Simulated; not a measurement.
AgNO3 (R3m, No. 160, 5 atoms in the cell; start mp-8196) was calculated with r²SCAN-D4 (plane waves, PAW).

Run with plane-wave cutoff 500 eV, 10×10×10 k mesh, gaussian smearing 0.02 eV, no spin polarisation, scalar-relativistic PAW data made under PBE.

Cell (relaxed at this level):

AgNO₃ is modelled in the trigonal space group R3m, hexagonal axes (No. 160), Pearson symbol hR5. Lattice parameters: a = 5.0732 Å, b = 5.0732 Å, c = 8.0588 Å, α = 90.00°, β = 90.00°, γ = 120.00°. Ag on 3a is surrounded by 9 O at 2.622–2.632 Å. N on 3a sees 3 O at 1.254 Å (trigonal planar). O on 9b is surrounded by 1 N at 1.254 Å and 3 Ag at 2.622–2.632 Å. (Neighbours: up to the widest gap in distance over summed covalent radii, below 1.35, at either atom; cation-cation and far metal-metal contacts left out.)
(The calculation used a cell of 5 atoms; values per cell refer to that cell.)

Question: Predict the band gap.

Answer: 
- band gap: 2.04 eV (on the SCF k mesh)

Note: a distance lies near a switch of the dispersion term, which can move the cell; the relaxation could not lower the start's symmetry, so the cell can be a saddle point above a distorted one.

Spin–orbit coupling is not included.

Static lattice: no zero-point or thermal effects.

It cost about 4 core-minutes (a rough figure) of CPU time.

A start named mp-… is a Materials Project structure, which need not be a measured phase.
